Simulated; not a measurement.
Start of a relaxation of Ta(As,P) alloy cell Ta8AsP7 (NbAs type start), prepared with a machine-learned potential:

```yaml
crystal:
  lattice:
    - [-5.02540, -1.67619, -5.76345]
    - [1.67601, 5.02423, -5.76295]
    - [5.02486, -5.02455, -5.76415]
  atoms:
    - { symbol: Ta, position: [0.50020, 0.99951, 0.49972] }
    - { symbol: Ta, position: [0.26253, 0.74277, 0.99836] }
    - { symbol: Ta, position: [0.37376, 0.37590, 0.24995] }
    - { symbol: Ta, position: [0.86860, 0.87454, 0.26149] }
    - { symbol: Ta, position: [0.00014, 0.49985, 0.49932] }
    - { symbol: Ta, position: [0.12501, 0.12807, 0.74164] }
    - { symbol: Ta, position: [0.62549, 0.62472, 0.75140] }
    - { symbol: Ta, position: [0.74377, 0.25425, 0.99790] }
    - { symbol: Ta, position: [0.49989, 0.24935, 0.74926] }
    - { symbol: Ta, position: [0.25383, 0.99791, 0.25410] }
    - { symbol: Ta, position: [0.37525, 0.62394, 0.49955] }
    - { symbol: Ta, position: [0.87472, 0.12554, 0.49974] }
    - { symbol: Ta, position: [0.00298, 0.75120, 0.74427] }
    - { symbol: Ta, position: [0.13005, 0.37569, 0.99696] }
    - { symbol: Ta, position: [0.61686, 0.88145, 0.99830] }
    - { symbol: Ta, position: [0.74623, 0.49453, 0.25732] }
    - { symbol: P, position: [0.18715, 0.68775, 0.29170] }
    - { symbol: P, position: [0.93818, 0.43779, 0.79049] }
    - { symbol: As, position: [0.06191, 0.05973, 0.04068] }
    - { symbol: P, position: [0.56655, 0.56194, 0.04338] }
    - { symbol: P, position: [0.68498, 0.18737, 0.29180] }
    - { symbol: P, position: [0.81064, 0.81162, 0.54584] }
    - { symbol: P, position: [0.31336, 0.31323, 0.53938] }
    - { symbol: P, position: [0.43579, 0.93872, 0.78890] }
    - { symbol: P, position: [0.68704, 0.43627, 0.54500] }
    - { symbol: P, position: [0.43548, 0.18922, 0.04178] }
    - { symbol: P, position: [0.56261, 0.81006, 0.29223] }
    - { symbol: P, position: [0.06281, 0.31188, 0.29107] }
    - { symbol: P, position: [0.18850, 0.93682, 0.54014] }
    - { symbol: P, position: [0.31486, 0.56175, 0.78926] }
    - { symbol: P, position: [0.81177, 0.06277, 0.79043] }
    - { symbol: As, position: [0.93505, 0.68988, 0.04264] }
```

Method: PBE (plane waves to 420 eV, PAW). Spin–orbit coupling is left out; the runs are not spin-polarised. Its k-point mesh 4×4×4, Fermi–Dirac width 0.05 eV.

Held fixed: nothing of the cell; free forces relaxed under 0.03 eV/Å.

Problem. What does it relax into, and how much energy is released?

Solution. The energy falls by 0.063 eV, and the end has space group P1.

```yaml
crystal:
  lattice:
    - [-5.02923, -1.67699, -5.72826]
    - [1.67523, 5.02725, -5.72616]
    - [5.02735, -5.02899, -5.72719]
  atoms:
    - { symbol: Ta, position: [0.49962, 0.00005, 0.49989] }
    - { symbol: Ta, position: [0.25878, 0.74501, 0.99900] }
    - { symbol: Ta, position: [0.37473, 0.37597, 0.24974] }
    - { symbol: Ta, position: [0.87085, 0.87430, 0.25807] }
    - { symbol: Ta, position: [0.99998, 0.50021, 0.49976] }
    - { symbol: Ta, position: [0.12524, 0.12657, 0.74458] }
    - { symbol: Ta, position: [0.62524, 0.62469, 0.75090] }
    - { symbol: Ta, position: [0.74569, 0.25308, 0.99857] }
    - { symbol: Ta, position: [0.49957, 0.24974, 0.74980] }
    - { symbol: Ta, position: [0.25331, 0.99924, 0.25284] }
    - { symbol: Ta, position: [0.37541, 0.62452, 0.49988] }
    - { symbol: Ta, position: [0.87491, 0.12518, 0.49962] }
    - { symbol: Ta, position: [0.00178, 0.75079, 0.74552] }
    - { symbol: Ta, position: [0.12928, 0.37549, 0.99776] }
    - { symbol: Ta, position: [0.61938, 0.87890, 0.99959] }
    - { symbol: Ta, position: [0.74712, 0.49659, 0.25459] }
    - { symbol: P, position: [0.18738, 0.68821, 0.29162] }
    - { symbol: P, position: [0.93822, 0.43741, 0.79131] }
    - { symbol: As, position: [0.06177, 0.06049, 0.04135] }
    - { symbol: P, position: [0.56490, 0.56244, 0.04248] }
    - { symbol: P, position: [0.68594, 0.18666, 0.29131] }
    - { symbol: P, position: [0.81032, 0.81202, 0.54392] }
    - { symbol: P, position: [0.31289, 0.31261, 0.54024] }
    - { symbol: P, position: [0.43600, 0.93749, 0.79029] }
    - { symbol: P, position: [0.68710, 0.43634, 0.54342] }
    - { symbol: P, position: [0.43676, 0.18839, 0.04161] }
    - { symbol: P, position: [0.56262, 0.81086, 0.29213] }
    - { symbol: P, position: [0.06226, 0.31256, 0.29055] }
    - { symbol: P, position: [0.18751, 0.93715, 0.54044] }
    - { symbol: P, position: [0.31316, 0.56244, 0.79020] }
    - { symbol: P, position: [0.81168, 0.06203, 0.79103] }
    - { symbol: As, position: [0.93659, 0.68854, 0.04198] }
```
